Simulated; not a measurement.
## How the cohesive energy of AlCl3 (C2/m, No. 12) moves with the method

No measured value is used here.

```json
[
 {"level (code)": "LDA", "value (eV/atom)": "4.11", "cell (Å³/atom)": "21.00"},
 {"level (code)": "PBE", "value (eV/atom)": "3.49", "cell (Å³/atom)": "26.63"},
 {"level (code)": "PBEsol", "value (eV/atom)": "3.76", "cell (Å³/atom)": "24.18"},
 {"level (code)": "revPBE", "value (eV/atom)": "3.25", "cell (Å³/atom)": "32.10"},
 {"level (code)": "RPBE", "value (eV/atom)": "3.23", "cell (Å³/atom)": "29.40"},
 {"level (code)": "PBE-D3(BJ)", "value (eV/atom)": "3.69", "cell (Å³/atom)": "22.48"},
 {"level (code)": "PBE-D4", "value (eV/atom)": "3.70", "cell (Å³/atom)": "22.50"},
 {"level (code)": "PBEsol-D3(BJ)", "value (eV/atom)": "3.93", "cell (Å³/atom)": "21.20"},
 {"level (code)": "rVV10", "value (eV/atom)": "3.57", "cell (Å³/atom)": "22.42"},
 {"level (code)": "HSE06", "value (eV/atom)": "3.50", "cell (Å³/atom)": "25.95"},
 {"level (code)": "PBE0", "value (eV/atom)": "3.49", "cell (Å³/atom)": "25.91"}
]
```

Free atoms are spin-polarised, in the lowest state found; at levels without +SOC their spin–orbit coupling is left out.  LDA: LDA has no dispersion term either, though it tends to give short spacings of layers, chains or molecules. PBE, PBEsol, revPBE, RPBE, HSE06, PBE0: for a layered or molecular solid the relaxed cell lies over 5 % above the published volume, where the minimum can be shallow. PBE, PBEsol, revPBE, RPBE, HSE06, PBE0: the cell comes from a level without a dispersion term, which matters for the spacing of layers, chains or molecules. Each level is taken at its own relaxed cell. Cutoffs and k meshes differ between the levels. The program's density-functional and Hartree–Fock values are scalar-relativistic unless marked +SOC, with PAW data made under PBE.

The program is an electronic-structure code.
